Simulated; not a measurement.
The reference is IrO2 in the rutile structure (space group P4_2/mnm, No. 136).

```
IrO2
1.0
    4.48763     0.00000     0.00000
    0.00000     4.48763     0.00000
    0.00000     0.00000     3.16169
Ir O
2 4
Direct
  0.00000   0.00000   0.00000
  0.50000   0.50000   0.50000
  0.30859   0.30859   0.00000
  0.80859   0.19141   0.50000
  0.19141   0.80859   0.50000
  0.69141   0.69141   0.00000
```

Cartesian axes are those of the cell as printed.

The values are results of Kohn–Sham DFT with the r2SCAN functional, run with PAW and 500 eV plane waves, spin-orbit coupling left out, earlier PAW set, not measurements.

For the base:

- Shortest interatomic distance = 195.8 pm
- Pressure = 0.0 GPa
- Band gap = zero

Now apply this change: biaxial strain +1.27 %, plane normal [001], relaxed out of plane (Cartesian); in-plane vectors clamped, the third vector and the atoms free.

### Question
What does the calculation give for the shortest interatomic distance after the change?

### Answer
The shortest interatomic distance goes up by 1.6 pm, from 195.8 pm to 197.4 pm.

### Question
Predict the new pressure.

### Answer
The pressure (mean of the normal stresses, compression positive) goes from zero to -3.9 GPa.

### Question
What does the calculation give for the band gap after the change?

### Answer
The band gap remains zero.

Whether these cells are dynamically stable was not tested. No Hubbard U is applied, and correlation can decide whether such a compound is a metal. All final runs are without spin polarisation.
